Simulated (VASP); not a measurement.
**MgSe: energy against volume**

MgSe (rock salt, Fm-3m, 20.838 Å³/atom and stress up to 0.03 GPa in the relaxed cell, cube axes along x, y and z) under an equal strain ε along all three axes. PBE in VASP (plane waves, PAW), 480 eV, 10×10×10 Γ-centred mesh, Gaussian smearing 0.05 eV; ions are relaxed, or left where forces stay under 0.02 eV/Å, within the symmetry of each cell.

Here V stands for volume and E for E less E0.

```
volume (Å³/atom)  E less E0 (meV/atom)  pressure (GPa)
----------------  --------------------  --------------
19.0187                              ?               ?
19.6130                          15.51            4.23
19.9148                           8.63            3.08
20.2196                           3.81            1.99
20.5275                           0.97            0.98
20.8385                           0.00            0.03
21.1526                           0.83           -0.86
21.4699                           3.36           -1.69
21.7904                           7.52           -2.47
22.1140                          13.24           -3.19
```

Taking the third-order Birch-Murnaghan form, a cubic in V^(-2/3) for E over the 9 complete rows: With u = V^(-2/3) - 0.132, the rows have u = 0.005500, 0.004108, 0.002736, 0.001386, 0.000055, -0.001255, -0.002547, -0.003819, -0.005073. Least squares gives E = 0.001 - 14.1·u + 513353·u² + 345389·u³. Residuals (row less fit): 0.000, 0.000, -0.002, 0.001, -0.002, 0.003, -0.001, -0.003, 0.001; standard error 0.003 (degrees of freedom: 5). Its minimum lies at u = 0.000014, so V0 = (0.132014)^(-3/2) = 20.85. There d²E/du² = 1027000 and d³E/du³ = 2072000, so B0 = (4/9) × 20.85^(-7/3) × 1027000 × 0.160218 = 61.1 GPa (the last factor turns the table's units into GPa), and B0' = 4 + (2/3) × 0.132014 × (2072000)/1027000 = 4.2. B0' rests on the cubic coefficient alone and has a standard error well under 0.1 from these residuals.

Problem. Estimate the missing E (V = 19.0187); what did the run itself give?

Solution. u = 0.008350, so E = 0.001 - 14.1 × 0.008350 + 513353 × 0.008350² + 345389 × 0.008350³ = 35.877 meV/atom. The calculation gives 35.85 meV/atom, 0.027 meV/atom below the prediction (0.1 % of the range of E in the table). The row lies outside the fitted rows, so this is an extrapolation. The scatter of the fitted rows lies at the last printed digit.

Other structures, which can take over under pressure, weren't tried. The same form fitted to the pressure column gives B0' = 4.1; series where the two differ by over 0.4 aren't shown. Rows are the converged runs of the series near zero and its far end, less any whose ions stayed unrelaxed beside relaxed ones; series whose fitted rows scatter by over a few per cent of the range, as at a crossing or softening among them, aren't shown in this form.
